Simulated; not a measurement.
The parent structure is BAs in the zinc blende structure (space group F-43m, No. 216; a = 4.732 Å).

Calculations: unnamed code, LDA, PAW, cutoff 420 eV, scalar-relativistic without spin-orbit coupling.

Strains are applied to the cell and any free atomic positions relax.

One change was made to it. Results:

The energy increases by 5.6 meV/atom; the hole mass (degenerate bands, along [100]) goes from 0.23, 0.23, 0.24 mₑ (at Γ) to 0.22, 0.22, 0.25 mₑ (at Γ); the width of the top valence band increases by 0.18 eV, from 5.37 eV to 5.55 eV.

Question: Which change produced these results?
A. isotropic strain −1.00 %
B. isotropic strain +2.00 %
C. isotropic strain −0.50 %
D. isotropic strain +1.50 %

Answer: A, isotropic strain −1.00 %. For comparison, the energy relative to the base in the other runs: isotropic strain −0.50 % gives +1.4 meV/atom; isotropic strain +1.50 % gives +12 meV/atom; isotropic strain +2.00 % gives +21 meV/atom.

The levels and masses belong to the bands next to the band gap. Effective masses come from finite differences of ±0.01 Å⁻¹. No phonon test of stability was made.
